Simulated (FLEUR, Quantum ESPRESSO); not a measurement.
A Quantum ESPRESSO input for a self-consistent single point of Cs (Fm-3m, 1 atom in the cell) (DFT, PBE, plane waves, PSlibrary PAW (PBE) pseudopotentials):

```fortran
&control
   calculation = 'scf',
   prefix = 'scf',
   outdir = './tmp/',
   pseudo_dir = './',
   tprnfor = .true.,
   tstress = .true.,
/
&system
   ibrav = 0,
   celldm(1) = 10.340794333,
   nat = 1,
   ntyp = 1,
   ecutwfc = 40,
   ecutrho = 280,
   occupations = 'smearing',
   smearing = 'gauss',
   degauss = 0.019992,
/
&electrons
   conv_thr = 1.0e-11,
   mixing_beta = 0.4,
/
ATOMIC_SPECIES
Cs   132.9055  Cs.pbe-spn-kjpaw_psl.1.0.0.UPF
ATOMIC_POSITIONS crystal
Cs    0.000000000    0.000000000    0.000000000
K_POINTS automatic
10 10 10  0 0 0
CELL_PARAMETERS alat
   0.000000000     0.707106781     0.707106781
   0.707106781     0.000000000     0.707106781
   0.707106781     0.707106781     0.000000000
```

Question: Write the same calculation as an input for FLEUR.

Answer: This is the input that was run; spellings and numerical settings could be chosen otherwise.

Input of the input generator:

```
Cs
&input film=f /
0.0000000000 7.3120457954 7.3120457954
7.3120457954 -0.0000000000 7.3120457954
7.3120457954 7.3120457954 0.0000000000
1.0
1.0 1.0 1.0

1
55 0.0000000000 0.0000000000 0.0000000000

&comp jspins=1 /
&kpt div1=10 div2=10 div3=10 gamma=t /
&end /
```

```xml
<?xml version="1.0" encoding="UTF-8" standalone="no"?>
<fleurInput fleurInputVersion="0.39">
   <comment>
      Cs                                                                                                  
   </comment>
   <calculationSetup>
      <cutoffs Kmax="3.8" Gmax="15.2" GmaxXC="15.2" numbands="0"/>
      <scfLoop itmax="60" minDistance="0.00001" maxIterBroyd="15" imix="Anderson" alpha="0.05" precondParam="0.0" spinf="2.0"/>
      <coreElectrons ctail="T" frcor="F" kcrel="0" coretail_lmax="0"/>
      <xcFunctional name="pbe" relativisticCorrections="F"/>
      <magnetism jspins="1"/>
      <soc l_soc="F" theta="0.0" phi="0.0" spav="F"/>
      <expertModes spex="0" secvar="F"/>
      <geometryOptimization l_f="T" forcealpha="1.0" forcemix="BFGS" epsdisp="0.00001" epsforce="0.00001"/>
      <ldaU l_linMix="F" mixParam="0.05" spinf="1.0"/>
   </calculationSetup>
   <cell>
      <bzIntegration valenceElectrons="9.0" mode="gauss" fermiSmearingEnergy="0.00999582">
         <kPointListSelection listName="default-1"/>
         <!-- k-points included here -->
         <xi:include xmlns:xi="http://www.w3.org/2001/XInclude" href="kpts.xml"> </xi:include>
      </bzIntegration>
      <!-- symmetry operations included here -->
      <xi:include xmlns:xi="http://www.w3.org/2001/XInclude" href="sym.xml"> </xi:include>
      <bulkLattice scale="1.0">
         <bravaisMatrix>
            <row-1>    0.0000000000000000     7.3120457954000004     7.3120457954000004</row-1>
            <row-2>    7.3120457954000004     0.0000000000000000     7.3120457954000004</row-2>
            <row-3>    7.3120457954000004     7.3120457954000004     0.0000000000000000</row-3>
         </bravaisMatrix>
      </bulkLattice>
   </cell>
   <atomSpecies>
      <species name="Cesium (Cs)" element="Cs" atomicNumber="55">
         <mtSphere radius="2.63" gridPoints="925" logIncrement="0.014"/>
         <atomicCutoffs lmax="10" lnonsphr="8"/>
         <electronConfig flipSpins="F">
            <coreConfig>(1s1/2) (2s1/2) (2p1/2) (2p3/2) (3s1/2) (3p1/2) (3p3/2) (4s1/2) (3d3/2) (3d5/2) (4p1/2) (4p3/2) (4d3/2) (4d5/2)</coreConfig>
            <valenceConfig>(5s1/2) (5p1/2) (5p3/2) (6s1/2)</valenceConfig>
            <stateOccupation state="(6s1/2)" spinUp="0.5" spinDown="0.5"/>
         </electronConfig>
         <energyParameters s="6" p="6" d="5" f="4"/>
         <lo type="SCLO" l="0" n="5" eDeriv="0"/>
         <lo type="SCLO" l="1" n="5" eDeriv="0"/>
      </species>
   </atomSpecies>
   <atomGroups>
      <atomGroup species="Cesium (Cs)">
         <relPos label="                   1">.0000000000 .0000000000 .0000000000</relPos>
         <force calculate="T" relaxXYZ="TTT"/>
      </atomGroup>
   </atomGroups>
   <output dos="F" band="F" slice="F">
      <checks vchk="F" cdinf="F"/>
      <bandDOS minEnergy="-.5*Htr" maxEnergy="0.5*Htr" sigma="0.015" storeEVData="T"/>
      <vacuumDOS vacdos="F" integ="F" star="F" nstars="0" locx1="0.0" locy1="0.0" locx2="0.0" locy2="0.0" nstm="0" tworkf="0.0"/>
      <unfoldingBand unfoldBand="F" supercellX="1" supercellY="1" supercellZ="1"/>
      <plotting iplot="0" polar="F">
         <plot TwoD="T" vec1="  1.0  0.0  0.0" vec2="  0.0  1.0  0.0" vec3="  0.0  0.0  1.0" zero="  0.0  0.0  0.0" file="plot"/>
      </plotting>
      <chargeDensitySlicing numkpt="0" minEigenval="0.0" maxEigenval="0.0" nnne="0" pallst="F"/>
      <specialOutput eonly="F"/>
      <magneticCircularDichroism mcd="F" energyLo="-10.0" energyUp="0.0"/>
   </output>
  <!-- We include the file relax.xml here to enable relaxations (see documentation) -->
  <xi:include xmlns:xi="http://www.w3.org/2001/XInclude" href="relax.xml"> <xi:fallback/> </xi:include>
</fleurInput>
```

Basis settings and potentials, where a program has them, do not carry over. This input uses DFT, PBE, all-electron FLAPW (FLEUR), scalar-relativistic valence.

The starting cell comes from a database of computed structures (which also holds hypothetical and non-ambient phases and stackings), without a prior relaxation at this level. For this run, on top of that: lattice scaled by 0.98.
